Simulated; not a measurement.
H on the (100) surface of silicon (p(2x2) alternately buckled dimers; a constructed slab, bottom: dihydride, held), one in a cell of 60 Å², started at the site 'top Si'

Calculation: PBE (plane waves to 420 eV, PAW).

Set-up: 41 atoms, 10.6 Å thick at the start with caps and adatoms under the adsorbate (thin: gaps and levels are the slab's own); mesh 3x3x1; 0.01 eV smearing; dipole correction on; 20 atoms held, the rest relaxed; held to the start's symmetry, so lower structures may exist; spin-polarised, ending with about 0.3 μB a cell, a value that depends on the mesh; orders that need a larger cell were not tried, no spin-orbit, no U, no dispersion correction. The slab shows no gap over 0.04 eV on its mesh. At the end it is bonded to Si. In PBE it is, or lies within 0.03 eV of, the lowest of the starts that converged.

```
Property                                                                                                                                                           Value
--------------------------------------------------------------------------------------  --------------------------------------------------------------------------------
adsorption energy against ½ H2(g)                                                                                                                               -0.71 eV
work function of the top face                                                                                                                                    4.42 eV
change of the step from the bottom to the top vacuum level, against the clean slab                                                                              -0.17 eV
energy released by relaxation                                                                                                                                    0.47 eV
height of the binding atom over the mean of the host atoms within 0.3 Å of the top one                                                                          130.8 pm
nearest host atoms of the binding atom                                                                                          Si at 1.50 Å, Si at 3.26 Å, Si at 3.26 Å
largest move of a host atom                                                                                                                                       0.38 Å
caution                                                                                 the clean host was not checked against rearrangement in a larger or rattled cell
cost                                                                                                                                      around 26 core-minutes (rough)
```

A negative adsorption energy means that the adsorbate is more stable on the surface than in its reference.
